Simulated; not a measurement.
**Input and output of a self-consistent single point for ZnCu2GeS4 (I-42m, 8 atoms in the cell) (unnamed code)**

Method: PBEsol, default PAW files made with PBE (plane waves; the unnamed code).

Input:

Unnamed-code input:
```yaml
# ZnCu2GeS4
crystal:
  lattice:
    - [-2.62833700, 2.62833700, 5.16280500]
    - [2.62833700, -2.62833700, 5.16280500]
    - [2.62833700, 2.62833700, -5.16280500]
  atoms:
    - { symbol: Cu, position: [0.25000000, 0.75000000, 0.50000000] }
    - { symbol: Cu, position: [0.75000000, 0.25000000, 0.50000000] }
    - { symbol: Zn, position: [0.00000000, 0.00000000, 0.00000000] }
    - { symbol: S, position: [0.37700000, 0.88700000, 0.00000000] }
    - { symbol: S, position: [0.11300000, 0.11300000, 0.49000000] }
    - { symbol: S, position: [0.62300000, 0.62300000, 0.51000000] }
    - { symbol: S, position: [0.88700000, 0.37700000, 0.00000000] }
    - { symbol: Ge, position: [0.50000000, 0.50000000, 0.00000000] }
basis:
  ecutwfc: 30.9 Ry
kpoints:
  mp_grid: { grid: [5, 5, 5] }
hamiltonian:
  xc: pbesol
  pseudopotentials: { kind: paw }
scf:
  occupations: { method: fermi_dirac, width: 0.0073 Ry }
output:
  forces: true
  eigenvalues: true
  stress: true
```

The program printed (abridged):

```
WARN dft: RAYON_NUM_THREADS=1 ignored (pool sized by the plan → 1); use --threads N
Pseudopotentials: kind: paw
Pseudopotential: Cu, paw, valence charge 19
Pseudopotential: Zn, paw, valence charge 12
Pseudopotential: S, paw, valence charge 6
Pseudopotential: Ge, paw, valence charge 14
Crystal: 8 atoms, lattice volume = 142.662 Å³
Basis set: ecut = 420.4159175005146 eV, 2801 PW (Γ), exchange–correlation on 90×90×90 points (8 copies of the dense FFT grid, shifted against one another)
Bands: 53, of which v1, the nominal top of the filled ones, is band 44 counted from 1 (43 counted from 0)
Symmetry: 8 space group operations
Space group: I-42m (ITA 121), of the structure as read, at distance tolerance 5.2e-5 Å
k-points: 18 of 125 (time reversal used)
PAW frozen core: Cu, regenerated for the run's functional, and the local potential with it
PAW frozen core: Zn, regenerated for the run's functional, and the local potential with it
PAW frozen core: S, regenerated for the run's functional, and the local potential with it
PAW frozen core: Ge, regenerated for the run's functional, and the local potential with it
Initial density: superposition of atomic densities (neutral atoms: chi_scale 0, normalization atom), corrected by the library's trained network
Initial wavefunctions: pseudopotential atomic-orbital guess
Eigensolver: davidson
Functional: x = pbesol(κ = 0.804, μ = 0.12345679012345678), c = pbesol(β = 0.046)
SCF iter   1: F=—  HF=-24255.212009 eV  |F-HF|=—  |Δ(HF+E_count)|=         —  Δρ=9.34e-3  dr2=8.94e-2  ethr=1.77e-3  ⟨swp⟩=7.2  Hψ=3758  notcnv=0  defer=5
all-band conjugate gradients solve this SCF's bands
preconditioner: auto → Resta (q_TF=auto, 2.517 Å⁻¹)
SCF iter   2: F=—  HF=-24255.209936 eV  |F-HF|=—  |Δ(HF+E_count)|=   2.07e-3  Δρ=8.96e-3  dr2=8.38e-2  ethr=1.02e-4  ⟨swp⟩=2.2  Hψ=2013  notcnv=0  defer=35
preconditioner: auto → Kerker (q_TF=auto, 2.517 Å⁻¹)
SCF iter   3: F=—  HF=-24255.193707 eV  |F-HF|=—  |Δ(HF+E_count)|=   1.62e-2  Δρ=2.91e-3  dr2=1.02e-2  ethr=9.52e-5  ⟨swp⟩=2.0  Hψ=1338  notcnv=0  defer=35
SCF iter   4: F=—  HF=-24255.191652 eV  |F-HF|=—  |Δ(HF+E_count)|=   2.06e-3  Δρ=8.03e-4  dr2=9.33e-4  ethr=1.16e-5  ⟨swp⟩=2.0  Hψ=1390  notcnv=0  defer=24
SCF iter   5: F=—  HF=-24255.191394 eV  |F-HF|=—  |Δ(HF+E_count)|=   2.58e-4  Δρ=3.45e-4  dr2=2.33e-4  ethr=1.06e-6  ⟨swp⟩=2.0  Hψ=1296  notcnv=0  defer=11
SCF iter   6: F=—  HF=-24255.191439 eV  |F-HF|=—  |Δ(HF+E_count)|=   4.50e-5  Δρ=1.15e-4  dr2=2.72e-5  ethr=2.65e-7  ⟨swp⟩=2.7  Hψ=1664  notcnv=0  defer=11
SCF iter   7: F=—  HF=-24255.191477 eV  |F-HF|=—  |Δ(HF+E_count)|=   3.79e-5  Δρ=6.44e-5  dr2=5.85e-6  ethr=3.10e-8  ⟨swp⟩=2.0  Hψ=1407  notcnv=0  defer=11
SCF iter   8: F=—  HF=-24255.191479 eV  |F-HF|=—  |Δ(HF+E_count)|=   1.95e-6  Δρ=2.17e-5  dr2=7.32e-7  ethr=6.65e-9  ⟨swp⟩=2.0  Hψ=1564  notcnv=0  defer=11
SCF iter   9: F=-24255.191480 eV  HF=-24255.191480 eV  |F-HF|=1.81e-8  |Δ(HF+E_count)|=   6.75e-7  Δρ=6.64e-6  dr2=4.31e-8  ethr=1.14e-10  ⟨swp⟩=7.7  Hψ=4047  notcnv=0
SCF 1 converged in 9 iterations: F = -24255.191480 eV  dr2 = 4.31e-8
SCF converged after 9 iterations
Free energy (F): -24255.191480 eV
Harris-Foulkes:  -24255.191480 eV  (|F-HF|=1.81e-8)
Internal energy: -24255.176990 eV  (E = F + TS)
E sigma→0 (E₀):  -24255.184235 eV
Entropy (-TS):   -0.014490 eV (-1.811 meV/atom)
Fermi energy:    8.947470 eV
--- Per-component energies (eV) ---
  E_band       = -1106.131797
  E_kinetic    = 1273.965346
  E_local      = -16038.190233  (includes V_loc(G=0)·N_el)
  E_nonlocal   = 1940.392458
  E_hartree    = 7026.602334
  E_xc         = -774.190363
  E_vxc        = -699.007300  (∫ρ·V_xc dr)
  E_paw        = -9364.263296  (= ΣΔE_a)
  E_vpaw       = -1636.491733  (= ΣTr[D̂ρ^β])
  E_aug_tail   = 0.000420  (compensation charges beyond the density's cutoff)
  E_ewald      = -8321.869148
  E_core_change = 2.375493  (= ΣΔE_core)
  E_smearing   = -0.014490  (= −TS)
  E_closure    = -0.000000  (closes the sum)
  Σ components = -24255.191480   (vs F -24255.191480, Δ=0.00e0)
--- Forces (eV/Å), atoms counted from 1 ---
  atom   1  Cu    -0.00000000    -0.00000000     0.00000000
  atom   2  Cu    -0.00000000     0.00000000     0.00000000
  atom   3  Zn    -0.00000000     0.00000000     0.00000000
  atom   4  S     -0.59728511     0.59728511    -0.32193900
  atom   5  S      0.59728511     0.59728511     0.32193900
  atom   6  S     -0.59728511    -0.59728511     0.32193900
  atom   7  S      0.59728511    -0.59728511    -0.32193900
  atom   8  Ge    -0.00000000     0.00000000     0.00000000
  max |Σ_I F_I| component: 1.32e-16 eV/Å
--- Stress (GPa, compression-positive) ---
        1.372846       0.000000       0.000000
        0.000000       1.372846       0.000000
        0.000000      -0.000000       2.311748
  P = ⅓ Tr σ = 1.6858 GPa (16.858 kbar)
  The stress holds the Pulay correction. Without it, at fixed plane waves, as pw.x and ABINIT print it: P = 1.6356 GPa
--- Band table (eV; the first three rows and the last of 18) ---
  k-point 0: bands = ["-103.1582", "-103.1582", "-60.7260", "-60.7260", "-60.7256", "-60.7256", "-60.6497", "-60.6496", "-16.8705", "-16.8705", "-16.8559", "-16.8452", "-16.8259", "-6.4162", "-4.5651", "-4.5651", "-4.5424", "-0.3874", "1.3632", [...]
  k-point 1: bands = ["-103.1582", "-103.1582", "-60.7261", "-60.7259", "-60.7258", "-60.7256", "-60.6497", "-60.6497", "-16.8705", "-16.8705", "-16.8560", "-16.8452", "-16.8259", "-6.1745", "-4.7957", "-4.6916", "-4.5578", "-0.2733", "1.2755", [...]
  k-point 2: bands = ["-103.1582", "-103.1582", "-60.7261", "-60.7260", "-60.7257", "-60.7256", "-60.6497", "-60.6497", "-16.8706", "-16.8705", "-16.8561", "-16.8451", "-16.8257", "-5.6288", "-5.0639", "-4.8810", "-4.7731", "-0.2646", "1.2277", [...]
  k-point 17: bands = ["-103.1582", "-103.1582", "-60.7260", "-60.7260", "-60.7257", "-60.7257", "-60.6497", "-60.6497", "-16.8704", "-16.8704", "-16.8559", "-16.8452", "-16.8259", "-5.7401", "-5.3398", "-4.7968", "-4.5751", "-0.2346", "1.2237", [...]
```

The run converged in 9 iterations.

The starting cell was generated: these elements placed on a structure prototype, without a prior relaxation; it need not be a known phase or ordering of this composition. Spin polarisation is off. The unnamed code's pressure includes its estimate of the finite-basis (Pulay) stress. A gap is left out here, as mesh or smearing make it unsure.
